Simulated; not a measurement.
**What uniaxial strain ε_zz = +2.40 % does to BN**

Start from BN (space group P6_3/mmc, No. 194; a = 2.506 Å, c = 6.615 Å; layered, stacked along the Cartesian z axis). Axes: x lies along a and z along c of the hexagonal cell.

Perturbation: the cell is stretched by 2.40 % along z with no lateral relaxation; the atoms relax in the strained cell.

Calculations: PBE-D3(BJ) (PAW, no SOC). k-mesh 15×15×5 (Γ-centred); smearing 0.05 eV (Fermi–Dirac).

| quantity | base | changed | shift |
|---|---|---|---|
| space group | P6_3/mmc (No. 194) | P6_3/mmc (No. 194) | – |
| shortest interatomic distance | 1.447 Å | 1.447 Å | 0.000 Å |
| energy relative to the base (free energy F) | 0 meV/atom | +0.4 meV/atom | +0.4 meV/atom |
| pressure (mean of the normal stresses, compression positive) | 0.00 GPa | -0.17 GPa | -0.164 GPa |
| band gap (an upper bound: an edge found on the path is not a true extremum; the changed cell) | 4.24 eV | 4.29 eV | +0.05 eV |
| stress (xx, yy, zz, yz, xz, xy; compression positive) | – | (0.05, 0.05, -0.60, 0.00, 0.00, 0.00) GPa | – |

Final structure:

```
CELL_PARAMETERS angstrom
      2.50644     0.00000     0.00000
     -1.25322     2.17064     0.00000
      0.00000     0.00000     6.77343
ATOMIC_POSITIONS crystal
  B  0.66667 0.33333 0.75000
  B  0.33333 0.66667 0.25000
  N  0.33333 0.66667 0.75000
  N  0.66667 0.33333 0.25000
```

Whether these cells are dynamically stable was not tested.
